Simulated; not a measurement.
The reference is Fe₂O₃ in the corundum structure (space group R-3c, No. 167; a = 4.7736 Å, c = 13.3117 Å (hexagonal axes); ferromagnetic and low-spin, about 0.9 μB per Fe).

Structures relaxed with PBE (plane waves to 420 eV, PAW, spin-orbit coupling left out), earlier PAW set.

Base:

Simulated powder pattern, Cu Kα, λ = 1.54184 Å (kinematic, ideal powder, no thermal factors, no anomalous dispersion; the 10 strongest lines at most, above 2 %, up to 2θ = 90°):

| 2θ (°) | I/Imax (%) | hkl |
|---|---|---|
| 25.36 | 72 | (012) |
| 34.60 | 98 | (104) |
| 37.69 | 98 | (110) |
| 43.03 | 24 | (113) |
| 52.09 | 35 | (024) |
| 56.64 | 100 | (116) |
| 66.06 | 30 | (214) |
| 68.03 | 41 | (300) |
| 74.95 | 17 | (1 0 10) |
| 80.48 | 10 | (220) |

After one change:

Simulated powder pattern, Cu Kα, λ = 1.54184 Å (kinematic, ideal powder, no thermal factors, no anomalous dispersion; the 10 strongest lines at most, above 2 %, up to 2θ = 90°):

```
2θ (°)  I/Imax (%)
------  ----------
26.19           72
35.70          100
39.00           99
41.89           10
44.50           24
53.90           34
58.56          100
68.51           28
70.65           40
77.54           16
```

Which of these changes matches the shifts?
(A) pressure 7 GPa
(B) pressure 100 GPa
(C) pressure 50 GPa
(D) pressure 30 GPa

D, pressure 30 GPa. Its volume per atom is 7.97 Å³ against 8.76 Å³, and its space group is R-3c (No. 167).

Load acts through the strain it causes; cell and atoms are relaxed under it. Stability against distortions was not tested. Competing high-pressure phases were not computed. No Hubbard U is applied and the magnetic state is the run's own (Fe2O3 ferromagnetic, low-spin). In its common phase at ambient pressure, real Fe2O3 is a high-spin antiferromagnetic insulator with a clearly larger cell, so the line positions and the response to pressure here belong to the low-spin state and not to real hematite.

The program is a quantum-chemistry and plane-wave code.
